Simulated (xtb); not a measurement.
xtb 6.7.1, GFN2-xTB: Zr(OH)2(NEt2)2 (CC[N](CC)[Zr]([OH])([OH])[N](CC)CC), 35 atoms. The geometry is a generated start, not checked to be a minimum at this level.

| Property | Value |
|---|---|
| method | GFN2-xTB |
| --acc | 1 (default) |
| --etemp (K) | 300 (default) |
| detailed input (--input) | none: ANC optimiser, Lindh (1995) Hessian, microcycle=20, maxdispl=1.0, hlow=0.01 (default) |
| basis functions | 80 |
| valence electrons | 80 |

Charge 0 and multiplicity 1 are set for this test and not shown to be the ground state.

The structure is relaxed from this start with --opt LEVEL for the levels crude, sloppy, loose, lax, normal, tight, vtight, extreme, once each. Up to the end of the extreme run atoms move by at most 0.87 Å along an axis.

Task: What is the loosest level that ends within 20 meV of the extreme run, and how many cycles does it take?

Result: normal: 33 cycles against 64, ending 0.47 meV above.

```json
[
 {"level": "crude", "cycles": "1", "energy above the extreme run (meV)": "62", "gradient norm (eV/Å)": "0.11"},
 {"level": "sloppy", "cycles": "1", "energy above the extreme run (meV)": "62", "gradient norm (eV/Å)": "0.11"},
 {"level": "loose", "cycles": "1", "energy above the extreme run (meV)": "62", "gradient norm (eV/Å)": "0.11"},
 {"level": "lax", "cycles": "1", "energy above the extreme run (meV)": "62", "gradient norm (eV/Å)": "0.11"},
 {"level": "normal", "cycles": "33", "energy above the extreme run (meV)": "0.47", "gradient norm (eV/Å)": "0.022"},
 {"level": "tight", "cycles": "42", "energy above the extreme run (meV)": "0.17", "gradient norm (eV/Å)": "0.026"},
 {"level": "vtight", "cycles": "50", "energy above the extreme run (meV)": "0.038", "gradient norm (eV/Å)": "0.010"},
 {"level": "extreme", "cycles": "64", "energy above the extreme run (meV)": "—", "gradient norm (eV/Å)": "0.0021"}
]
```
